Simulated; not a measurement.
Start of a relaxation of HfS2 on BP-ML (HfS2 octahedral (1T); BP-ML is planar boron phosphide; BP-ML a predicted or substrate-bound sheet, here free; layers strained to one cell):

```
CELL_PARAMETERS angstrom
      6.41154     0.00000     0.00000
     -3.20577     5.55256     0.00000
      0.00000     0.00000    24.35000
ATOMIC_POSITIONS crystal
  B  0.16667 0.33333 0.36961
  B  0.16667 0.83333 0.36961
  B  0.66667 0.33333 0.36961
  B  0.66667 0.83333 0.36961
  P  0.33333 0.16667 0.36961
  P  0.33333 0.66667 0.36961
  P  0.83333 0.16667 0.36961
  P  0.83333 0.66667 0.36961
  S  0.66667 0.33333 0.51129
  S  0.00000 0.00000 0.51129
  S  0.33333 0.66667 0.51129
  Hf 0.33333 0.33333 0.57084
  Hf 0.66667 0.00000 0.57084
  Hf 0.00000 0.66667 0.57084
  S  0.66667 0.66667 0.63039
  S  0.00000 0.33333 0.63039
  S  0.33333 0.00000 0.63039
```

Level of theory: PBE+D3(BJ) (plane waves to 420 eV, PAW). Spin–orbit coupling is left out. Its k-point mesh 6×6×1, Fermi–Dirac width 0.01 eV. A dipole correction is on.

Held fixed: the whole cell; free forces relaxed under 0.012 eV/Å.

What does it relax into, and how much energy is released?

The energy falls by 0.041 eV, and the end has space group P3, which the start had and the run cannot lower; the largest move of an atom within the cell is 0.069 Å (S17).

```
CELL_PARAMETERS angstrom
      6.41154     0.00000     0.00000
     -3.20577     5.55256     0.00000
      0.00000     0.00000    24.35000
ATOMIC_POSITIONS crystal
  B  0.16669 0.33332 0.37103
  B  0.16663 0.83331 0.37103
  B  0.66667 0.33333 0.37130
  B  0.66668 0.83337 0.37103
  P  0.33317 0.16666 0.37156
  P  0.33333 0.66667 0.37051
  P  0.83334 0.16652 0.37156
  P  0.83348 0.66683 0.37156
  S  0.66667 0.33333 0.51138
  S  0.00000 0.00000 0.51106
  S  0.33333 0.66667 0.51146
  Hf 0.33310 0.33313 0.56943
  Hf 0.66687 0.99997 0.56943
  Hf 0.00003 0.66690 0.56943
  S  0.66707 0.66687 0.62756
  S  0.99980 0.33293 0.62756
  S  0.33313 0.00020 0.62756
```
